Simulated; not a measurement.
Pt on the 1x1 (111) surface of fcc Pd, one in a 2x2 cell, energies for each (26.9 Å²). Energies are against an atom of fcc Pt, without zero-point or thermal terms; each row is named by its start. No converged result for: 1 more start.

Computed with PBE (plane waves to 420 eV, PAW).

Model: 17-atom slab, 6.8 Å thick at the start under the adsorbate (thin: gaps and levels are the slab's own), 6x6x1 mesh, Fermi-Dirac 0.1 eV, dipole correction, 8 atoms held, the rest relaxed; each run with such symmetry as its start has; spin-polarised but started from zero moments (no magnetic start was tried, though PBE tends to make Pd weakly magnetic), no spin-orbit, no U, no dispersion correction.

A negative adsorption energy means that the adsorbate is more stable on the surface than in its reference. Starts that drift may end in the same place. Heights count from the host atoms within 0.3 Å of the top one.

```json
[
 {"starting site": "hollow Pd-Pd-Pd over Pd at depth 2.3 Å", "E_ads (eV)": "(withheld)", "height (Å)": "1.96", "nearest host atom (Å)": "Pd 2.56", "bonded to": "3 Pd", "Δ work function (eV)": "-0.55", "lateral drift (Å)": "0.0", "moment (μB)": "0.0"},
 {"starting site": "hollow Pd-Pd-Pd over Pd at depth 4.5 Å", "E_ads (eV)": "1.51", "height (Å)": "1.94", "nearest host atom (Å)": "Pd 2.56", "bonded to": "3 Pd", "Δ work function (eV)": "-0.57", "lateral drift (Å)": "0.0", "moment (μB)": "0.0"},
 {"starting site": "bridge Pd-Pd (span 2.8 Å)", "E_ads (eV)": "1.51", "height (Å)": "1.94", "nearest host atom (Å)": "Pd 2.56", "bonded to": "3 Pd", "Δ work function (eV)": "-0.57", "lateral drift (Å)": "0.8", "moment (μB)": "0.0"}
]
```

Question: Complete the blanks.

Answer: 
- hollow Pd-Pd-Pd over Pd at depth 2.3 Å, E_ads (eV): 1.60
